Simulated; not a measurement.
## AlCr2C under a change: strain tensor (xx, yy, zz, yz, xz, xy) = (−1.69, +0.47, +1.97, +0.13, −0.01, +0.13) %

The reference is AlCr$_{2}$C (space group P6_3/mmc, No. 194; a = 2.840 Å, c = 12.705 Å; non-magnetic). Axes: x lies along a and z along c of the hexagonal cell.

One thing is altered: strain tensor (xx, yy, zz, yz, xz, xy) = (−1.69, +0.47, +1.97, +0.13, −0.01, +0.13) %, atoms relaxed at fixed cell.

The values are results of PBE, no SOC, not measurements. Settings: 19×19×4 k-points, 0.05 eV Fermi–Dirac smearing.

The volume per atom increases by 0.08 Å³ (11.10 Å³ → 11.18 Å³) and the energy grows by 6.6 meV/atom. The pressure (mean of the normal stresses, compression positive) goes from zero to -1.3 GPa and the band gap is still zero. The largest internal atomic displacement is 0.014 Å and the stress (xx, yy, zz, yz, xz, xy; compression positive) amounts to (4.0, -2.3, -5.6, -0.3, 0.0, -0.4) GPa (rough).

Without a gap, meshes like the base's 19×19×4 leave anisotropic stresses uncertain by several tenths of a GPa, and small strain energies with them. No phonon test of stability was made. Starting moments died away, wholly or in part, for the base; another magnetic solution may exist. All final runs are without spin polarisation.
